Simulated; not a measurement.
For SrSnO3 (I4/mcm, No. 140; start mp-12867; another space group than a measured phase of this formula), PBE (plane waves, PAW) gives:

| Item | Value |
|---|---|
| lattice constant a | 5.734 Å |
| lattice parameter c | 8.336 Å |

**Question.** What does PBE-D4 (plane waves, PAW) give for the same quantities?

**Answer.** 
- lattice constant a: 5.695 Å (decreases by 0.7 %)
- lattice parameter c: 8.298 Å (drops by 0.5 %)

Changes are worked out from the printed values.

Unless a cell is named, each level is at its own relaxed cell (PBE 13.71, PBE-D4 13.46 Å³/atom).

Caveats: the relaxation could not lower the start's symmetry, so the cell can be a saddle point above a distorted one (PBE, PBE-D4). The program's density-functional and Hartree–Fock values are scalar-relativistic unless marked +SOC, with PAW data made under PBE.

A start named mp-… is a Materials Project structure, which can be a computed phase never made.
